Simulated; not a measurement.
Base system: MgS in the rock salt structure (space group Fm-3m, No. 225).

```yaml
crystal:
  lattice:
    - [0.00000, 2.61481, 2.61481]
    - [2.61481, 0.00000, 2.61481]
    - [2.61481, 2.61481, 0.00000]
  atoms:
    - { symbol: S, position: [0.00000, 0.00000, 0.00000] }
    - { symbol: Mg, position: [0.50000, 0.50000, 0.50000] }
```

Cartesian axes are those of the cell as printed.

The values are results of PBE (plane waves to 420 eV, PAW, scalar-relativistic without spin-orbit coupling), earlier PAW set, not measurements.

Strains are applied to the cell and any free atomic positions relax; under biaxial strain the out-of-plane vector relaxes too.

One change was made to it. Results:

The pressure goes from zero to 12.87 GPa; the band gap increases by 0.27 eV (2.76 eV → 3.03 eV); the energy rises by 80 meV/atom; the electron mass becomes 0.55 mₑ along k, 0.30 mₑ across (at X) (base: 0.52 mₑ along k, 0.29 mₑ across (at X)).

Task: What was done to the base?
A. uniaxial strain ε_zz = +1.04 %
B. isotropic strain −4.33 %
C. biaxial strain −2.20 %, plane normal [001], relaxed out of plane
D. biaxial strain −4.72 %, plane normal [001], relaxed out of plane

Result: B, isotropic strain −4.33 %. For comparison, the band gap in the other runs: uniaxial strain ε_zz = +1.04 % gives 2.69 eV; biaxial strain −2.20 %, plane normal [001], relaxed out of plane gives 2.67 eV; biaxial strain −4.72 %, plane normal [001], relaxed out of plane gives 2.63 eV.

Effective masses come from finite differences of ±0.01 Å⁻¹. Along k means along the line from Γ to the band edge. No phonon test of stability was made.

The program is an electronic-structure code.
